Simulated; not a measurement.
One structure in several materials: (100) film, 5 layers, bare. Model cells with vacuum, each cut from its own PBE crystal and relaxed in the symmetry of the start; in-plane lattice held, smallest surface cell. Spin was allowed only where a name says so.

Candidates: Ta (bcc); Ba (bcc); Li (bcc); Na (bcc). Scalar-relativistic, no spin-orbit coupling.

Problem. Rank these by work function (lowest first), as PBE gives it.

Solution. Ba (bcc) (2.3 eV), Na (bcc) (2.6 eV), Li (bcc) (2.9 eV), Ta (bcc) (3.8 eV)
